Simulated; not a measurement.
The parent structure is BN in the h-BN type structure (space group P6_3/mmc, No. 194; a = 2.506 Å, c = 6.614 Å; layered, stacked along the Cartesian z axis). Axes: x lies along a and z along c of the hexagonal cell.

Method: DFT with PBE-D3(BJ), PAW potentials and a 420 eV plane-wave cutoff, no SOC.

For the base:

The pressure is 0.00 GPa and the smallest direct gap comes out as 4.64 eV. The band gap is 4.24 eV.

Modification: a pure shear with ε_yz = ε_zy = 0.0159, atoms relaxed at fixed cell.

Question: Estimate the effect on the pressure.

Answer: The pressure (mean of the normal stresses, compression positive) stays essentially unchanged (0.00 GPa against -0.04 GPa).

Question: Estimate the effect on the smallest direct gap.

Answer: The smallest direct gap decreases by 0.143 eV to 4.49 eV.

Question: Predict the new band gap.

Answer: The band gap drops by 0.02 eV to 4.22 eV.

The cells carry an imposed strain or load. No phonon test of stability was made.
